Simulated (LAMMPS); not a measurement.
One set-up with several potentials: a periodic row of edge dislocations in Ni (fcc), 136 Å apart on the (111) plane, under a shear stress of 200 MPa at 300 K.

Potentials compared:
- EAM-type CuNi.eam.alloy: classical MD, pair style eam/alloy, file CuNi.eam.alloy (LAMMPS); Onat and Durukanoglu, J Phys Cond Matt, 26, 035404 (2014)
- EAM-type Ni.adp: classical MD, pair style adp, file Ni.adp (LAMMPS); Mishin et al, Acta Mater, 53, 4029 (2005)
- EAM-type smf7: classical MD, pair style eam, the elements' _smf7.eam files (smf7) (LAMMPS); Foiles, Phys Rev B 32, 7685 (1985)
- EAM-type universal-3 set of Foiles, Baskes and Daw: classical MD, pair style eam, the elements' _u3.eam files (universal-3 set of Foiles, Baskes and Daw) (LAMMPS); Foiles et al, Phys Rev B, 33, 7983 (1986)

```csv
potential,speed,drag
EAM-type CuNi.eam.alloy,1837 ± 2 m/s,2.7e-5 Pa s
EAM-type Ni.adp,1891 ± 3 m/s,2.6e-5 Pa s
EAM-type smf7,1880 ± 2 m/s,2.7e-5 Pa s
"EAM-type universal-3 set of Foiles, Baskes and Daw",1860 ± 2 m/s,2.7e-5 Pa s
```

Caution: at such speeds drag grows with speed, so τ b / v is not the low-speed coefficient.

Errors shown are sampling errors alone.
